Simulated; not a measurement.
Consider the formation energy of MgAgB4 (P6/mmm) from the elements. Reaction: 4 B (R-3m) + Mg (hcp) + Ag (fcc) → MgAgB4 (P6/mmm). Negative: the products are lower in energy. The value is per atom of the solid.

MgAgB4 (P6/mmm), 6 atoms in the cell; this is a structure built by hand that this text hasn't matched to a measured one, k-point mesh 12×12×6 on the run's own vectors.
```xyz
6
Lattice="3.0644 0.0000 0.0000 -1.5322 2.6539 0.0000 0.0000 0.0000 7.4103" Properties=species:S:1:pos:R:3 pbc="T T T"
Mg     0.0000     0.0000     0.0000
Ag     0.0000     0.0000     3.7051
B      0.0000     1.7692     1.7224
B      1.5322     0.8846     1.7224
B      0.0000     1.7692     5.6879
B      1.5322     0.8846     5.6879
```

B (R-3m), 12 atoms in the cell, k-point mesh 8×8×8 on the run's own vectors. Conventional cell: a = b = 4.899 Å, c = 12.546 Å, α = β = 90.00°, γ = 120.00°.

Mg (hcp, P6₃/mmc), 2 atoms in the cell, k-point mesh 24×24×12 on the run's own vectors. Conventional cell: a = b = 3.195 Å, c = 5.197 Å, α = β = 90.00°, γ = 120.00°.

Ag (fcc, Fm-3m), 1 atom in the cell, k-point mesh 26×26×26 on the run's own vectors. Conventional cell: a = 4.148 Å, b = 4.148 Å, c = 4.148 Å, α = 90.00°, β = 90.00°, γ = 90.00°.

Plane-wave PAW calculations with the program, its default PAW set, cutoff 420 eV. The structures are at rest with PBE. Neutral cells; Fermi-Dirac smearing of at most 0.10 eV in the solids, energies taken to zero width. A dispersion term (D3(BJ), or D4 for r2SCAN) was computed beside these levels and is taken off wherever the name lacks it. Static lattices, no vibrational contributions. No structure search was made; lower ones may exist.

### Question
Estimate the value that PBE returns for this input.

### Answer
0.20 eV/atom, for 4 B (R-3m) + Mg (hcp) + Ag (fcc) → MgAgB4 (P6/mmm).
